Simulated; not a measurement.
A calculation on WTe2 (P6₃/mmc, No. 194, 6 atoms in the cell; start mp-1019322; a measured phase of this formula has another space group) returned lattice constant a 3.500 Å, lattice parameter c 13.736 Å, equilibrium volume per atom 24.29 Å³/atom.

### Question
Which level of theory produced these numbers?
(A) PBE-D3(BJ)
(B) PBEsol
(C) PBE
(D) LDA

### Answer
A, PBE-D3(BJ)

The others give: LDA 3.476 Å, 13.826 Å, 24.11 Å³/atom; PBEsol 3.497 Å, 14.067 Å, 24.82 Å³/atom; PBE 3.559 Å, 15.387 Å, 28.14 Å³/atom.

Unless a cell is named, each level is at its own relaxed cell (LDA 24.11, PBE 28.14, PBE-D3(BJ) 24.29, PBEsol 24.82 Å³/atom).

Caveats: a distance lies near a switch of the dispersion term, which can move the cell (PBE-D3(BJ)); the relaxation could not lower the start's symmetry, so the cell can be a saddle point above a distorted one (LDA, PBEsol, PBE, PBE-D3(BJ)). The program's density-functional and Hartree–Fock values are scalar-relativistic unless marked +SOC, with PAW data made under PBE.

A start named mp-… is a Materials Project structure, which need not be a measured phase.
